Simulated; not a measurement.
Response to strain in AgCl

Base system: AgCl in the rock salt structure (space group Fm-3m, No. 225; a = 5.447 Å). Axes: x, y, z lie along the cube axes.

Strains are applied to the cell and any free atomic positions relax; under biaxial strain the out-of-plane vector relaxes too; under stress the whole cell relaxes.

Method: Kohn–Sham DFT with the PBEsol functional, run with PAW and 420 eV plane waves, scalar-relativistic without spin-orbit coupling.

```tsv
change	smallest direct gap	band gap	electron mass
base	3.03 eV	0.72 eV	0.25 mₑ (at Γ)
biaxial strain −1.37 %, plane normal [111], relaxed out of plane	3.06 eV	0.68 eV	0.25 mₑ (at Γ)
isotropic strain +0.80 %	2.94 eV	0.73 eV	0.25 mₑ (at Γ)
uniaxial strain ε_zz = +0.98 %	3.00 eV	0.69 eV	0.25 mₑ (at Γ)
uniaxial stress, 0.5 GPa compression along x	3.03 eV	0.67 eV	–
uniaxial stress, 1 GPa compression along x	3.04 eV	0.63 eV	0.24 mₑ along x, 0.26 mₑ across (at Γ)
uniaxial stress, 1 GPa tension along x	3.02 eV	(withheld)	(withheld)
uniaxial stress, 5 GPa compression along z	3.15 eV	0.52 eV	0.21 mₑ along z, 0.30 mₑ across (at Γ)
tensor shear ε_yz = −1.31 %	3.03 eV	0.70 eV	0.25 mₑ (at Γ)
tensor shear ε_xz = +1.95 %	3.02 eV	0.68 eV	0.25 mₑ (at Γ)
```

Problem. Some entries are withheld; estimate them.

Solution. 
- uniaxial stress, 1 GPa tension along x, band gap: 0.61 eV
- uniaxial stress, 1 GPa tension along x, electron mass: 0.27 mₑ along x, 0.25 mₑ across (at Γ)

Effective masses come from finite differences of ±0.01 Å⁻¹. Stability under load was not tested beyond the relaxation.
